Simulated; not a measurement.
Sb on the Sr site (Sb_Sr) in rock-salt SrO: one set of geometries, relaxed with PBE, evaluated (PAW, plane waves to 420 eV, 500 eV under r2SCAN) with PBE, r2SCAN.

Cell and caveats: 64-site cell; 2×2×2 shifted k-points; start: the Sr site; charged states image-corrected; no spin–orbit coupling; finite-size errors of tenths of an eV; flagged in the runs: a strain field that reaches the edge of the cell.

```csv
quantity,PBE,r2SCAN
host gap (eV),3.33,3.81
"ε(+1/0) above the VBM (eV), not thermodynamic with either functional",3.21,3.47
"ε(0/−1) above the VBM (eV), not thermodynamic with either functional",2.66,3.02
"neutral formation energy against rhombohedral Sb, fcc Sr (eV)",5.25,5.77
largest moment on one atom at charge 0 (μB),0.15,0.16
```

PBE narrows the gap by 0.48 eV against r2SCAN, the highest level run, and puts the levels shown 0.31 eV lower above the valence-band maximum on average (from the rounded values).

The program is a code for electronic structure.
